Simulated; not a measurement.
**A computed series for TiAl: response to strain**

Start from TiAl (space group P4/mmm, No. 123; a = 2.766 Å, c = 4.002 Å; relaxed with 0.1 eV smearing). Axes: x, y, z lie along a, b, c of the conventional cell.

Strains are applied to the cell and any free atomic positions relax.

Level of theory: LDA, without spin-orbit coupling.

Candidates:
(a) uniaxial strain ε_xx = −2.00 %
(b) uniaxial strain ε_xx = −1.50 %
(c) uniaxial strain ε_xx = +0.50 %

Notes on the quantities. energy relative to the base: free energy F.

Problem. Order them by energy relative to the base, lowest first.

Solution. (c) uniaxial strain ε_xx = +0.50 % (+0.2 meV/atom), (b) uniaxial strain ε_xx = −1.50 % (+2.4 meV/atom), (a) uniaxial strain ε_xx = −2.00 % (+4.3 meV/atom)

Whether these cells are dynamically stable was not tested. The final runs are not spin-polarised.
